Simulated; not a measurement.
Start from Au in the hcp (Mg type) structure (space group P6_3/mmc, No. 194; a = 2.8617 Å, c = 4.8024 Å; relaxed with 0.1 eV smearing). Axes: x lies along a and z along c of the hexagonal cell.

Method: PBEsol, no spin-orbit coupling.

One thing is altered: the cell is stretched by 2.30 % along x with no lateral relaxation, atoms relaxed at fixed cell.

### Question
What happens to the largest internal atomic displacement and energy relative to the base?

### Answer
The largest internal atomic displacement amounts to 0.015 Å; the energy goes up by 5.9 meV/atom.

The cells carry an imposed strain or load. Whether these cells are dynamically stable was not tested. The base started in Cmcm and relaxed to P6_3/mmc at this level. This is not the structure that Au has at room temperature and ambient pressure.
